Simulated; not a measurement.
Step 2 of the relaxation of Si vacancy + 1 H in alpha cristobalite, charge 0: positions (Å) and forces (eV/Å). All values below come from PBE, PAW (plane waves to 420 eV). 2×2×2 shifted k-points, spin-polarised from a moment of 1 μB. The relaxation began from the geometry relaxed at the charge before, with small random moves. Other starts of this defect can end lower.

```
96
Lattice="10.1661 0.0000 0.0000 0.0000 10.1661 0.0000 0.0000 0.0000 14.1976" Properties=species:S:1:pos:R:3:forces:R:3 pbc="T T T"
Si     1.2937     1.2179    -0.4428    1.1935    0.3073    0.0300
Si     4.4679     3.5016     4.1945    0.1329    0.5353   -1.4040
Si     3.9767     1.4042     5.4705   -0.7479   -0.6653    0.0107
O      0.3200     1.2469     5.7877    0.0793    0.0054   -0.0128
O      0.7815     0.1586     0.6687   -0.0712   -0.0691    0.1481
O      1.8663     2.6214     0.2050   -0.5780   -0.3746    0.1388
O      3.6659     2.0996     3.9059    0.0798   -0.2007    0.2539
O      2.8133     1.7156     6.6295    0.7351    0.0791   -0.4230
O      4.8258     3.0591     5.7222    0.1797   -0.1685    0.7120
O      3.5631     4.8619     4.1010    0.1528   -0.0075    0.3155
O      5.7734     3.7054     3.2239   -0.4257   -0.2277    0.6104
Si     0.8439     3.9419     9.0296   -0.1725    0.0793    0.4525
Si     1.2821     1.5406     7.0693   -0.8840    0.1652    0.3420
Si     3.5166     3.5242    10.5355    0.0423    0.2051    0.1580
Si     4.0380     0.9454    12.3159    0.0687    0.0462   -0.1116
O      0.0822     1.4755    12.7198   -0.2410    0.0900   -0.1817
O      1.0874     0.3470     8.1575    0.1002   -0.0456   -0.0866
O      0.7385     2.9203     7.7785    0.1838   -0.2746   -0.3380
O      1.9468     3.4436    10.1182   -0.0464   -0.0233   -0.0619
O      2.5739     0.5992    12.9273   -0.3741    0.0978    0.1993
O      3.9523     2.1093    11.1828    0.0261   -0.1768    0.0667
O      3.7496     4.7003    11.6302   -0.0470   -0.2340   -0.1279
O      4.4080     3.8265     9.2080    0.0821   -0.0721   -0.1597
Si     0.8629     9.0415     1.6542   -0.1842    0.1441    0.1337
Si     1.3022     6.2048     0.3176    0.7009    0.7255   -1.1004
Si     3.2226     9.0526     3.7268    0.0153   -0.3365   -0.9271
Si     3.5110     6.1971     5.0575    0.0398    0.3527    0.0806
O     -0.2097     6.4656     6.5922    0.0688   -0.0254    0.0051
O      1.2905     5.4772     1.8369   -0.3615   -0.8366    0.7082
O      1.3611     7.7622     0.7924   -0.0077   -0.4105   -0.1806
O      1.8494     9.3635     2.8936    0.0641    0.0805    0.1373
O      2.3887     5.9493     6.2029    0.0072   -0.0368   -0.0299
O      3.1059     7.4882     4.1703    0.0521   -0.2550    0.1677
O      3.3759    10.0135     4.9888    0.2569    0.5209    0.5675
O      4.4586     9.1733     2.6626   -0.2430    0.1000    0.2886
Si     1.4632     9.1221     8.8951    0.0319   -0.0354    0.3625
Si     1.2745     6.4522     7.2656   -0.1043   -0.1568    0.2334
Si     4.1066     8.6788    10.5295   -0.1698   -0.2214    0.0844
Si     3.7781     6.1113    12.4013   -0.1227    0.2542   -0.0797
O      0.0259     5.7360    13.6602   -0.0043    0.0634    0.1822
O      1.2488     5.4340     8.5359    0.0709    0.1854   -0.2561
O      1.6456     7.9351     7.8010    0.0082    0.0442   -0.0945
O      2.8469     9.3148     9.7229   -0.0502    0.0110   -0.0946
O      2.6322     6.0624    13.5677   -0.3310   -0.1059    0.3264
O      3.5991     7.3140    11.2957    0.0659    0.0664   -0.0552
O      4.6273     9.7494    11.6363    0.0257    0.1374    0.0554
O      5.3007     8.4404     9.4492    0.0746    0.0471   -0.1140
Si     6.5859     4.1529     1.9103   -0.1753    0.2685   -0.7622
Si     6.3930     1.5082     0.1988    0.0029   -0.0732   -0.3656
Si     9.4839     4.2603     3.1772   -0.6805   -0.0241    0.2543
Si     9.1093     1.5710     4.9918    0.1274   -0.3604    0.0489
O      5.3618     0.7121     6.1558   -0.4770    0.3706   -0.5441
O      6.2987     0.4892     1.4523   -0.0915   -0.0454    0.1847
O      6.5133     3.0304     0.7400   -0.0508    0.1503    0.2370
O      8.1436     4.4212     2.2559    0.9128   -0.0978    0.5289
O      7.8865     1.6654     6.0635   -0.3235    0.0028    0.0607
O      9.3747     2.9096     4.0888    0.0492    0.6062   -0.3985
O      9.7321     5.5609     4.1007   -0.1634    0.1285    0.1524
O     10.7813     4.1665     2.0511    0.2426    0.4082   -0.0975
Si     5.9576     3.8473     8.6995   -0.0184    0.3771    0.4438
Si     6.6269     1.2169     7.0285    1.1072   -0.0353    0.8189
Si     8.2983     3.7773    10.7354    0.0113   -0.1272    0.0350
Si     8.7321     1.1170    12.2703   -0.3797   -0.0580    0.0703
O      5.0686     1.4127    13.4704    0.0278    0.0112    0.1108
O      7.0215    -0.0396     8.0336   -0.1963    0.3009   -0.3527
O      6.3927     2.4316     8.0776   -0.1160   -0.2333   -0.3378
O      6.9046     4.1517     9.9988   -0.0082   -0.0520   -0.0850
O      7.7325     1.1466    13.5541    0.1687    0.0008   -0.0710
O      8.2503     2.2040    11.1668    0.0106    0.1963   -0.0812
O      8.4150     4.7063    12.0669   -0.0529   -0.0767   -0.0251
O      9.5575     4.0473     9.7529    0.1068   -0.0406   -0.1230
Si     5.9121     9.1684     1.9836    0.1808   -0.1321   -0.2184
Si     6.2032     6.6487     0.1458   -0.0336    0.1717   -0.0691
Si     8.5813     9.0128     3.4880   -0.0208    0.0775   -0.1319
Si     9.0394     6.5067     5.2616    0.1220   -0.0229   -0.3161
O      4.9668     6.4588     5.7417   -0.4173   -0.1376   -0.3432
O      5.9865     5.5609     1.3371    0.0027   -0.2490    0.1670
O      5.8941     8.1367     0.7210   -0.0115   -0.0473    0.0042
O      7.0370     8.7101     3.0730    0.0249    0.0248    0.0914
O      7.5542     5.9252     5.5792    0.0198   -0.1045   -0.0922
O      8.9708     8.0461     4.7335    0.0553   -0.1917    0.0939
O      8.7789    10.5637     3.9211   -0.0163   -0.0449    0.0495
O      9.5272     8.7116     2.1969    0.0288    0.0105    0.0407
Si     6.6934     8.6457     8.6149    0.1310   -0.3668    0.4175
Si     6.3147     6.2566     6.5938    0.3224    0.0865    0.3256
Si     9.0578     8.5201    10.7106   -0.1544   -0.0889    0.1194
Si     8.8696     6.0889    12.7742    0.0182    0.0340   -0.2201
O      5.2223     6.3228    13.0986    0.1175   -0.0082    0.1072
O      6.1596     5.0795     7.6776   -0.0857   -0.1661   -0.1123
O      6.6812     7.6395     7.3482   -0.0323    0.0882   -0.0537
O      7.8969     8.2033     9.6296   -0.1733    0.1178   -0.2445
O      7.7309     6.6194    13.7899   -0.0642    0.0307    0.1012
O      9.2352     7.2194    11.6694    0.0190   -0.0872    0.1602
O      8.6516     9.8024    11.6151    0.0403    0.0251    0.0318
O     10.4660     8.7602     9.9683    0.2418    0.0877   -0.2470
H      1.3328     3.0271     0.9338    0.2784   -0.0889   -0.2936
```

The cell's energy here lies 1.25 eV above the relaxed end, reached after 63 steps.
